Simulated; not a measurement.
Base system: ZnAu in the CsCl type structure (space group Pm-3m, No. 221; a = 3.1868 Å; relaxed with 0.1 eV smearing). Axes: x, y, z lie along the cube axes.

Computed with PBE (PAW; 420 eV plane waves; no SOC).

One thing is altered: tensor shear ε_xy = +1.71 % (engineering shear γ = 0.0342), atoms relaxed at fixed cell.

Question: Predict the stress tensor and what it implies for the stiffness.

Answer: Stress of the strained cell less that of the base (GPa, compression positive):
```
    0.2    -1.6     0.0
   -1.6     0.2     0.0
    0.0     0.0     0.2
```

Then −Δσ/γ with γ = 2ε = 0.0342 gives secant stiffness values (nonlinear terms included at this strain): C66 ≈ 46 GPa.

Whether these cells are dynamically stable was not tested.
